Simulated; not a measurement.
# Formation energies carbides, borides, silicides and germanides: HSE06 from PBE

Each is the energy of the compound less that of its elements in their usual solids (graphite, black P, α-B, solid Br, I and Hg) or diatomic gases, per atom. Values in eV/atom. Rows that turn metallic or change their spin order or moment between the two levels are left out.

All numbers come from an electronic-structure code, plane waves with PAW, the program's default PAW set, cutoff 420 eV. The structures are at rest with PBE+D3(BJ); other levels are single points on them. HSE06 runs on coarser k-point meshes, mended by the PBE difference between the two meshes. Neutral cells; Fermi-Dirac smearing of at most 0.10 eV in the solids, energies taken to zero width. The lattices are those relaxed with PBE+D3(BJ), so at other levels the solids can be strained, which adds to the spread. A dispersion term (D3(BJ), or D4 for r2SCAN) was computed beside these levels and is taken off wherever the name lacks it. No zero-point or thermal terms. Spin-orbit coupling is left out. † marks rows with a model cell or a structure that isn't matched here to a measured phase.
- A relaxation starts from a structure prepared with the learned potential CHGNet (row 7; row 8).
- A relaxation runs on a coarser mesh than the energies (row 7; row 8).
- The graphite that every row is measured against holds partly filled levels, where a hybrid on a coarse mesh is less sure; this doesn't mean that the compounds themselves are all metallic.

```json
[
 {"system": "1. SiC4 (Pn-3m) †", "spin state with PBE": "solids without spin", "PBE": "0.82", "HSE06": "0.86"},
 {"system": "2. KC3 (I4/mmm) †", "spin state with PBE": "solids without spin", "PBE": "0.54", "HSE06": "(withheld)"},
 {"system": "3. Si7C (P-43m) †", "spin state with PBE": "solids without spin", "PBE": "0.19", "HSE06": "0.19"},
 {"system": "4. SiC (Pnma) †", "spin state with PBE": "solids without spin", "PBE": "-0.02", "HSE06": "-0.08"},
 {"system": "5. SiC (P6₂22) †", "spin state with PBE": "solids without spin", "PBE": "0.36", "HSE06": "0.32"},
 {"system": "6. SiC (R-3m) †", "spin state with PBE": "solids without spin", "PBE": "0.12", "HSE06": "0.08"},
 {"system": "7. SiC (Fd-3c) †", "spin state with PBE": "solids without spin", "PBE": "0.37", "HSE06": "0.37"},
 {"system": "8. La4C23 (Pm-3n) †", "spin state with PBE": "solids without spin", "PBE": "0.90", "HSE06": "0.90"}
]
```

Question: Use a least-squares line through the complete rows, the HSE06 value on the PBE value, to estimate the missing value.

Answer: With x = the PBE value and y = the HSE06 value, the seven complete rows give Σx = 2.74, Σy = 2.64, Σx² = 1.7998, Σxy = 1.8146. The slope is b = (nΣxy − ΣxΣy)/(nΣx² − (Σx)²) = 1.074 and the intercept a = (Σy − bΣx)/n = -0.043 eV/atom. The fitted rows themselves scatter about the line by 0.02 eV/atom (root mean square; median size 0.02), most for row 3 (0.03). For row 2, x = 0.54 gives y = -0.043 + (1.074) × (0.54) = 0.54 eV/atom. The run itself gives 0.60 eV/atom, so the line misses by 0.06 eV/atom.
